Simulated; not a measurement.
Base system: BN (space group P6_3/mmc, No. 194; a = 2.506 Å, c = 6.615 Å; layered, stacked along the Cartesian z axis). Axes: x lies along a and z along c of the hexagonal cell.

The values are results of an electronic-structure code, PBE-D3(BJ), PAW, cutoff 420 eV, no spin-orbit coupling, not measurements.

Base values:

Width of the top valence band: 3.22 eV
Band gap: 4.24 eV
Volume per atom: 9.00 Å³
Gap character: indirect, k = (0.267, 1/3, 0) in the run's primitive reciprocal basis → M

Perturbation: tensile biaxial strain of 1.20 % in the plane normal to [001], as in epitaxy on a mismatched substrate; the out-of-plane cell vector and the atoms relax.

**Question.** Estimate the effect on the width of the top valence band, band gap, volume per atom and gap character.

**Answer.** The width of the top valence band falls by 0.033 eV to 3.18 eV; the band gap shrinks by 0.06 eV, from 4.24 eV to 4.18 eV; the volume per atom goes up by 0.227 Å³ (9.00 Å³ → 9.22 Å³); the gap character does not change: it stays indirect, from the same point near K, k = (0.267, 1/3, 0) in the base cell's reciprocal basis, to M.

No phonon test of stability was made.
